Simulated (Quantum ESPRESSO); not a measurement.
## Input and output of a self-consistent single point for WC (P-6m2, 2 atoms in the cell) (Quantum ESPRESSO)

Level of theory: LDA (PZ), GBRV 1.5 ultrasoft (LDA) pseudopotentials (plane waves; Quantum ESPRESSO 7.5).

Input:

```fortran
&control
 calculation = 'scf',
 prefix = 'scf',
 outdir = './tmp/',
 pseudo_dir = './',
 tprnfor = .true.,
 tstress = .true.,
/
&system
 ibrav = 0,
 nat = 2,
 ntyp = 2,
 ecutwfc = 40,
 ecutrho = 320,
 occupations = 'smearing',
 smearing = 'gaussian',
 degauss = 0.0073499,
/
&electrons
 conv_thr = 1.0d-9,
/
ATOMIC_SPECIES
W    183.8400  w_lda_v1.2.uspp.F.UPF
C     12.0110  c_lda_v1.2.uspp.F.UPF
CELL_PARAMETERS angstrom
   1.46227512    -2.53273480     0.00000000
   1.46227512     2.53273480     0.00000000
   0.00000000     0.00000000     2.85420000
ATOMIC_POSITIONS crystal
W     0.00000000    0.00000000    0.00000000
C     0.33333333    0.66666667    0.50000000
K_POINTS automatic
13 13 12  0 0 0
```

Output (repeated stretches shortened):

```
     Message from routine setup:
     using ibrav=0 with symmetry is DISCOURAGED, use correct ibrav instead
     G-vector sticks info
     --------------------
     sticks:   dense  smooth     PW     G-vecs:    dense   smooth      PW
     Sum         673     337    109                13807     4893     901

     bravais-lattice index     =            0
     lattice parameter (alat)  =       5.5266  a.u.
     unit-cell volume          =     142.6691 (a.u.)^3
     number of atoms/cell      =            2
     number of atomic types    =            2
     number of electrons       =        18.00
     number of Kohn-Sham states=           13
     kinetic-energy cutoff     =      40.0000  Ry
     charge density cutoff     =     320.0000  Ry
     scf convergence threshold =      1.0E-09
     mixing beta               =       0.7000
     number of iterations used =            8  plain     mixing
     Exchange-correlation= SLA  PZ   NOGX NOGC
                           (   1   1   0   0   0   0   0)

     crystal axes: (cart. coord. in units of alat)
               a(1) = (   0.500000  -0.866025   0.000000 )
               a(2) = (   0.500000   0.866025   0.000000 )
               a(3) = (   0.000000   0.000000   0.975945 )

     reciprocal axes: (cart. coord. in units 2 pi/alat)
               b(1) = (  1.000000 -0.577350  0.000000 )
               b(2) = (  1.000000  0.577350 -0.000000 )
               b(3) = ( -0.000000  0.000000  1.024648 )

     ./w_lda_v1.2.uspp.F.UPF
     Pseudo is Ultrasoft + core correction, Zval = 14.0
     Using radial grid of  923 points,  8 beta functions with:
     Q(r) pseudized with  6 coefficients,  rinner =    1.350   1.350   1.350
                                                       1.350   1.350   1.350
                                                       1.350

     ./c_lda_v1.2.uspp.F.UPF
     Pseudo is Ultrasoft + core correction, Zval =  4.0
     Using radial grid of  721 points,  4 beta functions with:
     Q(r) pseudized with  8 coefficients,  rinner =    1.100   1.100   1.100

     atomic species   valence    mass     pseudopotential
     W                14.00   183.84000     W ( 1.00)
     C                 4.00    12.01100     C ( 1.00)

     12 Sym. Ops. (no inversion) found

   Cartesian axes

     site n.     atom                  positions (alat units)
         1        W      tau(   1) = (   0.0000000   0.0000000   0.0000000  )
         2        C      tau(   2) = (   0.5000000   0.2886751   0.4879725  )

     number of k points=   147  Gaussian smearing, width (Ry)=  0.0073

     Number of k-points >= 100: set verbosity='high' to print them.

     Dense  grid:    13807 G-vectors     FFT dimensions: (  32,  32,  32)

     Smooth grid:     4893 G-vectors     FFT dimensions: (  24,  24,  24)

     Initial potential from superposition of free atoms

     starting charge      17.8997, renormalised to      18.0000

     negative rho (up, down):  5.898E-02 0.000E+00

     Self-consistent Calculation

     iteration #  1     ecut=    40.00 Ry     beta= 0.70
     Davidson diagonalization with overlap
     ethr =  1.00E-02,  avg # of iterations =  2.0

     negative rho (up, down):  6.004E-02 0.000E+00

     total energy              =    -170.53230555 Ry
     estimated scf accuracy    <       0.49327875 Ry

     iteration #  2     ecut=    40.00 Ry     beta= 0.70
     Davidson diagonalization with overlap
     ethr =  2.74E-03,  avg # of iterations =  2.0

     negative rho (up, down):  6.209E-02 0.000E+00

     total energy              =    -170.60531829 Ry
     estimated scf accuracy    <       1.03399503 Ry

     iteration #  3     ecut=    40.00 Ry     beta= 0.70
     Davidson diagonalization with overlap
     ethr =  2.74E-03,  avg # of iterations =  2.0

     negative rho (up, down):  6.218E-02 0.000E+00

     total energy              =    -170.79075268 Ry
     estimated scf accuracy    <       0.00235529 Ry

   [... 3 blocks of this kind left out ...]

     iteration #  7     ecut=    40.00 Ry     beta= 0.70
     Davidson diagonalization with overlap
     ethr =  1.20E-08,  avg # of iterations =  2.1

     negative rho (up, down):  6.243E-02 0.000E+00

     total energy              =    -170.79112079 Ry
     estimated scf accuracy    <       0.00000003 Ry

     iteration #  8     ecut=    40.00 Ry     beta= 0.70
     Davidson diagonalization with overlap
     ethr =  1.74E-10,  avg # of iterations =  4.3

     negative rho (up, down):  6.242E-02 0.000E+00

     End of self-consistent calculation

     Number of k-points >= 100: set verbosity='high' to print the bands.

     the Fermi energy is    19.8750 ev

!    total energy              =    -170.79112083 Ry
     estimated scf accuracy    <          3.2E-10 Ry
     smearing contrib. (-TS)   =      -0.00014276 Ry
     internal energy E=F+TS    =    -170.79097807 Ry

     The total energy is F=E-TS. E is the sum of the following terms:
     one-electron contribution =     -12.30537767 Ry
     hartree contribution      =      17.40147160 Ry
     xc contribution           =     -44.67902801 Ry
     ewald contribution        =    -131.20804399 Ry

     convergence has been achieved in   8 iterations

     negative rho (up, down):  6.242E-02 0.000E+00

     Forces acting on atoms (cartesian axes, Ry/au):

     atom    1 type  1   force =     0.00000000    0.00000000    0.00000000
     atom    2 type  2   force =     0.00000000    0.00000000    0.00000000

     Total force =     0.000000     Total SCF correction =     0.000000

     negative rho (up, down):  6.242E-02 0.000E+00
          total   stress  (Ry/bohr**3)                   (kbar)     P=     -185.25
  -0.00118391   0.00000000  -0.00000000         -174.16        0.00       -0.00
   0.00000000  -0.00118391   0.00000000            0.00     -174.16        0.00
   0.00000000   0.00000000  -0.00141006            0.00        0.00     -207.43

   JOB DONE.
```

The run converged in 8 iterations.

The starting cell has typed, rounded lattice constants, without a prior relaxation at this level. Its lattice was rescaled by up to half a per cent. Spin polarisation is off. With a pressure of about -19 GPa the cell is away from its equilibrium volume at this level.
